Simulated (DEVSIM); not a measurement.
**abrupt In0.49Ga0.51P p-n junction**

Structure: abrupt In0.49Ga0.51P p-n junction, at 300 K.

```tsv
layer (left to right)	material	thickness (μm)	Nd (cm⁻³)	Na (cm⁻³)	τn (s)	τp (s)
1	In0.49Ga0.51P	0.610	-	1.6e17	3.6e-10	1.2e-9
2	In0.49Ga0.51P	84.0	1.3e16	-	1.2e-9	1.2e-9
```

Left contact: ohmic. Right contact: ohmic. Voltage is applied to the left contact. Recombination: SRH at mid-gap, radiative. Mobility is constant in doping.

This is a model device: material constants are rounded textbook-type values typed into the input, and sizes, dopings and lifetimes were drawn at random. Values at 300 K.

| parameter | In0.49Ga0.51P |
|---|---|
| gap (eV) | 1.89 |
| affinity (eV) | 4 |
| permittivity | 11.8 |
| Nc (cm⁻³) | 9e17 |
| Nv (cm⁻³) | 1.3e19 |
| μn (cm²/Vs) | 1500 |
| μp (cm²/Vs) | 80 |
| B (cm³/s) | 1e-10 |

DEVSIM, 1D drift-diffusion, Boltzmann statistics, complete ionisation; no tunnelling, impact ionisation, image-force lowering or self-heating.

```
Item                                                Value
---------------------------------------------  ----------
Potential step across the device at zero bias     1.667 V
Largest field in the device at zero bias       77000 V/cm
Dark forward voltage at 1 A/cm²                   1.458 V
Dark forward voltage at 100 A/cm²                 1.855 V
```

Dark reverse current:

```json
[
 {"V (V)": "-0.10", "J (A/cm²)": "-7.1e-14"},
 {"V (V)": "-0.25", "J (A/cm²)": "-1.5e-13"},
 {"V (V)": "-0.50", "J (A/cm²)": "-2.6e-13"},
 {"V (V)": "-0.75", "J (A/cm²)": "-3.6e-13"},
 {"V (V)": "-1.00", "J (A/cm²)": "-4.5e-13"},
 {"V (V)": "-1.50", "J (A/cm²)": "-6.2e-13"},
 {"V (V)": "-2.00", "J (A/cm²)": "-7.7e-13"},
 {"V (V)": "-2.50", "J (A/cm²)": "-9.1e-13"},
 {"V (V)": "-3.25", "J (A/cm²)": "-1.1e-12"},
 {"V (V)": "-4.00", "J (A/cm²)": "-1.3e-12"},
 {"V (V)": "-5.00", "J (A/cm²)": "-1.5e-12"}
]
```

Small-signal capacitance in reverse bias (quasi-static):

| V (V) | C (nF/cm²) |
|---|---|
| -0.1 | 24.2 |
| -0.25 | 23.2 |
| -0.5 | 21.8 |
| -0.75 | 20.6 |
| -1 | 19.6 |
| -1.5 | 18.0 |
| -2 | 16.7 |
| -2.5 | 15.6 |
| -3.25 | 14.4 |
| -4 | 13.4 |
| -5 | 12.3 |
